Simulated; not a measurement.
By LDA and PBEsol, the system below comes out a metal.

Data:

```xyz
2
Lattice="3.1592 0.0000 0.0000 0.0000 4.4678 0.0000 1.5796 2.2339 1.5796" Properties=species:S:1:pos:R:3 pbc="T T T"
Ta     0.0000     0.0000     0.0000
C      0.0000     2.2339     0.0000
```

Space group of this cell: Fm-3m, rock salt. The cell is taken as given; by PBEsol its mean pressure is -6.2 GPa.

The current runs along the normal of the first two printed vectors, the (110) plane. All runs by the program, plane waves and PAW, without spin-orbit coupling; the base is PBEsol.

```
run                                                      mean pressure (GPa)  G/A, both spins (10¹⁵ S/m²)
-------------------------------------------------------  -------------------  ---------------------------
base                                                                    -6.2                         1.05
all lengths scaled by 0.98                                              15.7                         1.09
all lengths scaled by 1.02                                             -22.9                            ?
lda in place of pbesol                                                 -12.1                         1.05
lengths across the current scaled by 0.98, ions clamped                  7.9                         1.09
lengths along the current scaled by 1.03, ions clamped                 -14.9                         1.05
```

Task: Complete the blanks.

Result: 
- all lengths scaled by 1.02, G/A, both spins (10¹⁵ S/m²): 1.03
